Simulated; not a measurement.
# Bulk modulus B0 of LaAlO3 (model structure, started from the R-3c-perovskite type, R-3c, No. 167, 10 atoms in the cell) at several levels of theory

No measured value is used here.

```json
[
 {"level (code)": "LDA", "value (GPa)": "210", "cell (Å³/atom)": "10.49"},
 {"level (code)": "PBEsol", "value (GPa)": "195", "cell (Å³/atom)": "10.79"},
 {"level (code)": "r²SCAN", "value (GPa)": "201", "cell (Å³/atom)": "10.90"}
]
```

LDA, PBEsol, r²SCAN: the bulk modulus is −V dP/dV from two relaxed cells at ±2 % in volume. Each level is taken at its own relaxed cell. Cutoffs differ between the levels. The program's density-functional and Hartree–Fock values are scalar-relativistic unless marked +SOC, with PAW data made under PBE.

A model structure was made by putting elements into a prototype or built by hand; here it ended with the formula and space group of a phase in our tables.

The program is a code for electronic structure.
